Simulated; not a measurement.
## MoSe2 under a change: S on a Se site, symmetric start

The reference is a 12-atom supercell of MoSe₂ in the 2H-MoS2 type structure (space group P6_3/mmc, No. 194; a = 3.3049 Å, c = 13.0914 Å; layered, stacked along the Cartesian z axis) at its relaxed geometry.

Modification: one Se atom is replaced by S, atoms relaxed at fixed cell.

Calculations: r2SCAN+rVV10 (PAW, no spin-orbit coupling), earlier PAW set. k-mesh 4×7×2 (Γ-centred); smearing 0.01 eV (Fermi–Dirac).

| quantity | base | changed | shift |
|---|---|---|---|
| pressure | 0.0 GPa | -1.0 GPa | -1.0 GPa |
| energy gained by relaxation | – | 0.18 eV | – |
| largest displacement of a host atom from its site in the perfect cell | – | 0.06 Å | – |
| mean distance from the defect site to its nearest host atoms | 2.53 Å | 2.42 Å | -0.11 Å |

Final structure:

```
Mo4Se7S
1.0
    4.95737    -2.86214     0.00000
    1.65246     2.86214     0.00000
    0.00000     0.00000    13.09141
Mo S Se
4 1 7
Direct
  0.83315   0.50000   0.25090
  0.33346   0.00000   0.25113
  0.16300   0.50000   0.74675
  0.67034   0.00000   0.74683
  0.83332   0.50000   0.63213
  0.33356   0.00000   0.62016
  0.16681   0.50000   0.12443
  0.66645   0.00000   0.12437
  0.16607   0.50000   0.37761
  0.66719   0.00000   0.37782
  0.83284   0.50000   0.87535
  0.33379   0.00000   0.87253
```

Other magnetic orders, which the real material may have, were not ruled out. The cell is small, so the values are those of an ordered compound at a high defect concentration; dilute-limit values will differ. The defect started on the symmetric site and kept its symmetry, so it may sit on a saddle. Starting moments died away, wholly or in part, for S on a Se site; another magnetic solution may exist. The defect cell is spin-polarised and ends with 0.0 μB.
